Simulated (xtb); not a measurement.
xtb 6.7.1, GFN1-xTB: Ga(F)3(AsH3) ([AsH3].[F][Ga]([F])[F]), 8 atoms. The geometry is a generated start, not checked to be a minimum at this level.

- run flags = --grad
- method = GFN1-xTB
- --acc = 1 (default)
- --etemp (K) = 300 (default)
- basis functions = 38
- valence electrons = 32

```xyz
8

Ga    -0.1971     0.8110     1.2488
F      1.4672     1.1734     1.6301
F     -1.0406    -0.3490     2.2376
F     -1.1403     2.1032     0.5635
As     0.1432    -0.6201    -0.9236
H      1.1659    -1.7014    -1.0146
H      0.5432     0.0196    -2.2078
H     -0.9415    -1.4366    -1.5340
```

One run each on 1 thread. Values of broydamp tried: 0.02, 0.05, 0.1, 0.2, 0.4 (default), 0.6, 0.8, 1.

How does the count of SCC iterations change with broydamp, and where is it least?

Fewest SCC iterations, within one of each other: 0.2 with 9, 0.4 (default) with 9, 0.6 with 10. The count rises to 15 at 0.02. All converge to one solution.

```
broydamp       SCC iterations            end
-------------  --------------  -------------
0.02                       15  same solution
0.05                       13  same solution
0.1                        11  same solution
0.2                         9  same solution
0.4 (default)               9  same solution
0.6                        10  same solution
0.8                        12  same solution
1                          13  same solution
```
